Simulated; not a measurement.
**(ZnSe)6/(CdSe)6 wurtzite (0001) superlattice on CdSe -3.0% (ZnSe held in this type, which need not be the stable form)**

A (0001) superlattice of 6 layers of ZnSe and 6 of CdSe (both in the wurtzite type), in-plane lattice that of CdSe strained by -3 %; the cell holds Zn6Se12Cd6 (ZnSe held in this type, which need not be the stable form). Offsets are the edge of CdSe less that of ZnSe.

Values marked by level come from PBE (plane waves to 420 eV, PAW); HSE06 (plane waves to 420 eV, PAW); HSE06 with spin-orbit coupling (plane waves to 420 eV, PAW). Geometries and values that name no level are of the first. Values not marked SOC have no spin–orbit coupling; PBE gaps are too small against experiment. Its k-point mesh 9×9×1, Fermi–Dirac width 0.01 eV. HSE06 ran on meshes of its own (6×6×1, 6×6×3); its edges and gaps are taken over the mesh and over extra points off it, mostly where PBE has its edges.

```
Property                                                                                 Result
------------------------------------------------------------------------  ---------------------
period                                                                                  41.39 Å
in-plane lattice vector                                                                 4.251 Å
strain of bulk ZnSe held on this lattice, in plane and along the normal   +5.03 %, then -2.63 %
strain of bulk CdSe held on this lattice, in plane and along the normal   -3.00 %, then +2.53 %
PBE gap of the superlattice over the mesh and listed points off it                      0.60 eV
HSE06 gap of the superlattice over the mesh and listed points off it                    1.56 eV
HSE06+SOC gap of the superlattice over the mesh and listed points off it                1.42 eV
valence offset, CdSe less ZnSe (PBE)                                                   +0.15 eV
valence offset, CdSe less ZnSe (HSE06 edges on the PBE line-up)                        +0.18 eV
```

```
CELL_PARAMETERS angstrom
      4.25132     0.00000     0.00000
     -2.12566     3.68175     0.00000
      0.00000     0.00000    41.38704
ATOMIC_POSITIONS crystal
  Zn 0.33333 0.66667 0.99756
  Se 0.33333 0.66667 0.05774
  Zn 0.66667 0.33333 0.07566
  Se 0.66667 0.33333 0.13584
  Zn 0.33333 0.66667 0.15378
  Se 0.33333 0.66667 0.21396
  Zn 0.66667 0.33333 0.23191
  Se 0.66667 0.33333 0.29209
  Zn 0.33333 0.66667 0.31005
  Se 0.33333 0.66667 0.37023
  Zn 0.66667 0.33333 0.38800
  Se 0.66667 0.33333 0.44800
  Cd 0.33333 0.66667 0.47197
  Se 0.33333 0.66667 0.53651
  Cd 0.66667 0.33333 0.56056
  Se 0.66667 0.33333 0.62508
  Cd 0.33333 0.66667 0.64912
  Se 0.33333 0.66667 0.71364
  Cd 0.66667 0.33333 0.73768
  Se 0.66667 0.33333 0.80220
  Cd 0.33333 0.66667 0.82624
  Se 0.33333 0.66667 0.89077
  Cd 0.66667 0.33333 0.91491
  Se 0.66667 0.33333 0.97964
```
